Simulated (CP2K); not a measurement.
Input and output of a self-consistent single point for BaS3 (P1, 8 atoms in the cell) (CP2K).

Method: CP2K with PBEsol, GPW, DZVP-MOLOPT-SR-GTH basis, GTH-PBE potentials (GTH_POTENTIALS).

The change in words: atoms moved at random. Reference geometry:
```yaml
crystal:
  lattice:
    - [7.09656, 0.00000, 0.00000]
    - [0.00000, 7.09656, 0.00000]
    - [0.00000, 0.00000, 4.30370]
  atoms:
    - { symbol: Ba, position: [0.50000, 0.50000, 0.00000] }
    - { symbol: Ba, position: [0.00000, 0.00000, 0.00000] }
    - { symbol: S, position: [0.67788, 0.82212, 0.47519] }
    - { symbol: S, position: [0.82212, 0.32212, 0.52481] }
    - { symbol: S, position: [0.32212, 0.17788, 0.47519] }
    - { symbol: S, position: [0.17788, 0.67788, 0.52481] }
    - { symbol: S, position: [0.50000, 0.00000, 0.21151] }
    - { symbol: S, position: [0.00000, 0.50000, 0.78849] }
```

Reference input (self-consistent single point, DFT PBEsol, GPW, DZVP-MOLOPT-SR-GTH basis, GTH-PBE potentials (GTH_POTENTIALS)): CUTOFF = 500 Ry; REL_CUTOFF = 50 Ry; KPOINTS/SCHEME = MONKHORST-PACK 3 3 5; XC_FUNCTIONAL = PBE:PBESOL; Ba/BASIS_SET = DZVP-MOLOPT-SR-GTH-q10; Ba/POTENTIAL = GTH-PBE-q10; S/BASIS_SET = DZVP-MOLOPT-SR-GTH-q6; S/POTENTIAL = GTH-PBE-q6; METHOD = GPW; EPS_DEFAULT = 1e-11; NGRIDS = 5; SCF_GUESS = ATOMIC. This run's input differs from it in these lines:

```diff
@@ -68,10 +68,10 @@
       SCALED
-      Ba       0.50000000     0.50000000     0.00000000
-      Ba       0.00000000     0.00000000     0.00000000
-      S        0.67788000     0.82212000     0.47519000
-      S        0.82212000     0.32212000     0.52481000
-      S        0.32212000     0.17788000     0.47519000
-      S        0.17788000     0.67788000     0.52481000
-      S        0.50000000     0.00000000     0.21151000
-      S        0.00000000     0.50000000     0.78849000
+      Ba       0.49419200     0.49945700    -0.00234800
+      Ba      -0.00051400    -0.00337500     0.01032800
+      S        0.67748100     0.81703800     0.47641500
+      S        0.83117000     0.32629500     0.50863000
+      S        0.32342600     0.17626300     0.47487700
+      S        0.17577400     0.67637300     0.52668600
+      S        0.50135400     0.00179600     0.21690200
+      S       -0.00288300     0.50615300     0.78851000
     &END COORD
```

Output (repeated stretches shortened):

```
 SCF WAVEFUNCTION OPTIMIZATION

  Step     Update method      Time    Convergence         Total energy    Change
     1 NoMix/Diag. 0.40E+00      -     1.79991609      -112.6831805940 -1.13E+02
     2 Broy./Diag. 0.40E+00      -     0.04615936      -112.2425481719  4.41E-01
     3 Broy./Diag. 0.40E+00      -     0.04141615      -112.2053937854  3.72E-02
     4 Broy./Diag. 0.40E+00      -     0.00829124      -112.2168306076 -1.14E-02
     5 Broy./Diag. 0.40E+00      -     0.00083867      -112.2239300579 -7.10E-03
     6 Broy./Diag. 0.40E+00      -     0.00213732      -112.2390747768 -1.51E-02
   [... 6 lines left out ...]
    13 Broy./Diag. 0.40E+00      -     0.00000108      -112.2501021704 -5.49E-05
    14 Broy./Diag. 0.40E+00      -     0.00000090      -112.2501200442 -1.79E-05
    15 Broy./Diag. 0.40E+00      -     0.00000043      -112.2501199122  1.32E-07
    16 Broy./Diag. 0.40E+00      -     0.00000009      -112.2501173927  2.52E-06
  *** SCF run converged in    16 steps ***

  Overlap energy of the core charge distribution:               0.00000000087151
  Self energy of the core charge distribution:               -249.55687399255257
  Core Hamiltonian energy:                                     52.62498195901263
  Hartree energy:                                             105.41382058185049
  Exchange-correlation energy:                                -20.73204594190275

  Total energy:                                              -112.25011739272070

                     Mulliken Population Analysis

 #  Atom  Element  Kind  Atomic population                           Net charge
       1     Ba       1          9.220501                              0.779499
       2     Ba       1          9.222020                              0.777980
   [... lines left out ...]

 STRESS| Analytical stress tensor [bar]
 STRESS|                        x                   y                   z
 STRESS|      x       -3.32791625391E+04   2.32970541101E+03  -3.97138386626E+03
 STRESS|      y        2.32970541101E+03  -3.30939370988E+04  -7.07569577530E+02
 STRESS|      z       -3.97138386626E+03  -7.07569577530E+02  -3.88858879098E+04
 STRESS| 1/3 Trace                                            -3.50863291826E+04
```

The run converged in 16 iterations. Against the reference run the free energy rises by 4.1 meV/atom, the pressure goes from -3.81 to -3.51 GPa, the largest force goes from 0.313 to 0.416 eV/Å and the gap on the mesh moves little (1.251 to 1.249 eV).

The starting cell comes from a database of computed structures (which also holds hypothetical and non-ambient phases and stackings), without a prior relaxation at this level. Its lattice was rescaled by a random factor within 2.5 % of one. For this run, on top of that: atoms moved at random. Values carry the incompleteness of an atom-centred basis. The potentials were made for another functional than the one used. With a pressure of about -4 GPa the cell is away from its equilibrium volume at this level.
